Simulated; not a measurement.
InP (zinc blende, F-43m); conventional cell a = 5.9595 Å, b = 5.9595 Å, c = 5.9595 Å, α = 90.00°, β = 90.00°, γ = 90.00°.

Dynamical quadrupoles are not included, which affects long acoustic waves in this non-centrosymmetric crystal.

Q: By how much do the lattice constants and the volume change from 300 K to 800 K (quasi-harmonic approximation, PBE density-functional theory (plane waves, PAW)), and how far does the bulk modulus soften?

A: a by 0.36 %, the volume by 1.07 %; B_T goes from 56.8 to 52.2 GPa. No phase change or melting is allowed for: the numbers belong to this structure as given.

The program is a quantum-chemistry and plane-wave code.
